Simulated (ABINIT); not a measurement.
A self-consistent single point of Cs2O2 (Cmcm, 4 atoms in the cell) with ABINIT, without spin polarization. The cell is a hypothetical CsO arrangement with no O–O bonds, not the real caesium peroxide.

Method: LDA (PW92), PAW (JTH v2.0 LDA PAW) (plane waves; ABINIT 10.0.3).

The change in words: lattice scaled by 0.98. Reference geometry:
```xyz
4
Lattice="2.0487 -6.2575 0.0000 2.0487 6.2575 0.0000 0.0000 0.0000 4.4742" Properties=species:S:1:pos:R:3 pbc="T T T"
Cs     2.0487    -1.5651     3.3557
Cs     2.0487     1.5651     1.1186
O      2.0487    -4.7955     3.3557
O      2.0487     4.7955     1.1186
```

Reference input (self-consistent single point, DFT, LDA (PW92), plane waves, PAW (JTH v2.0 LDA PAW)): pseudos = [Cs.LDA_PW-JTH.xml, O.LDA_PW-JTH.xml]; ecut = 24 Ha; pawecutdg = 48 Ha; pawxcdev = 0; occopt = 3; tsmear = 0.00367493 Ha; ngkpt = 7 7 6; nshiftk = 1; shiftk = 0 0 0; potentials = JTH v2.0 LDA PAW; nband = 21; kptopt = 1. This run's input differs from it in these lines:

```diff
@@ -3,6 +3,6 @@
 pseudos "Cs.LDA_PW-JTH.xml, O.LDA_PW-JTH.xml"
-acell 6.5843309308 6.5843309308 4.4742340000 Angstrom
+acell 6.4526442148 6.4526442148 4.3847490000 Angstrom
 rprim
-         0.3111509767   -0.9503604946    0.0000000000
-         0.3111509767    0.9503604946    0.0000000000
+         0.3111510465   -0.9503604718    0.0000000000
+         0.3111510465    0.9503604718    0.0000000000
          0.0000000000    0.0000000000    1.0000000000
```

Output, abridged:

```
--- !BeginCycle
solver: {iscf: 17, nstep: 100, nline: 4, wfoptalg: 10, }
tolerances: {tolvrs: 1.00E-10, }
...

     iter   Etot(hartree)      deltaE(h)  residm     nres2
 ETOT  1  -73.402797950823    -7.340E+01 3.460E-02 4.255E+01
 ETOT  2  -73.396912093479     5.886E-03 4.746E-03 3.956E+01
 ETOT  3  -73.369848111554     2.706E-02 1.848E-03 3.194E+00
 ETOT  4  -73.367135360612     2.713E-03 1.256E-03 1.684E-01
 ETOT  5  -73.367068228479     6.713E-05 3.685E-04 3.113E-02
   [... 6 lines left out ...]
 ETOT 12  -73.367066678774    -5.552E-11 9.889E-06 1.039E-08
 ETOT 13  -73.367066678755     1.845E-11 9.157E-06 2.943E-09
 ETOT 14  -73.367066678749     6.523E-12 7.139E-06 5.765E-10
 ETOT 15  -73.367066678748     5.258E-13 8.255E-06 3.096E-11
 At SCF step   15       nres2   =  3.10E-11 < tolvrs=  1.00E-10 =>converged.

 Cartesian components of stress tensor (hartree/bohr^3)
  sigma(1 1)=  1.81625542E-04  sigma(3 2)=  0.00000000E+00
  sigma(2 2)=  1.09793378E-04  sigma(3 1)=  0.00000000E+00
  sigma(3 3)=  1.69202421E-04  sigma(2 1)=  0.00000000E+00

 ----iterations are completed or convergence reached----

 reduced coordinates (array xred) for    4 atoms
       0.625060000000      0.374940000000      0.750000000000
       0.374940000000      0.625060000000      0.250000000000
       0.883180000000      0.116820000000      0.750000000000
       0.116820000000      0.883180000000      0.250000000000
 cartesian forces (eV/Angstrom) at end:
    1      0.00000000000000    -0.02840256803035    -0.00000000000000
   [... lines left out ...]
 Fermi (or HOMO) energy (hartree) =  -0.02103   Average Vxc (hartree)=  -0.33999
   [... lines left out ...]
'-kT*entropy'       : -1.17330231518904E-02
total_energy        : -7.33670667386431E+01
total_energy_eV     : -1.99641941570746E+03
...

-Cartesian components of stress tensor (GPa)         [Pressure= -4.5173E+00 GPa]
- sigma(1 1)=  5.34360702E+00  sigma(3 2)=  0.00000000E+00
- sigma(2 2)=  3.23023216E+00  sigma(3 1)=  0.00000000E+00
- sigma(3 3)=  4.97810625E+00  sigma(2 1)=  0.00000000E+00

 Calculation completed.
```

The run converged in 15 iterations. Against the reference run the free energy falls by 45.1 meV/atom, the pressure goes from -4.91 to -4.52 GPa and the largest force goes from 0.101 to 0.082 eV/Å.

The starting cell comes from a database of computed structures (which also holds hypothetical and non-ambient phases and stackings), without a prior relaxation at this level. Its lattice was rescaled by a random factor within 2.5 % of one. For this run, on top of that: lattice scaled by 0.98. With a pressure of about -5 GPa the cell is away from its equilibrium volume at this level. The run gives no clean gap (levels at the Fermi energy touch, overlap or are partly filled at this smearing), which alone does not show that the compound is a metal: separate O⁻ ions have an open shell, and a magnetic state, which was not tried, may lie lower and open a gap.

Cost on one core of a shared machine: roughly 10 min.
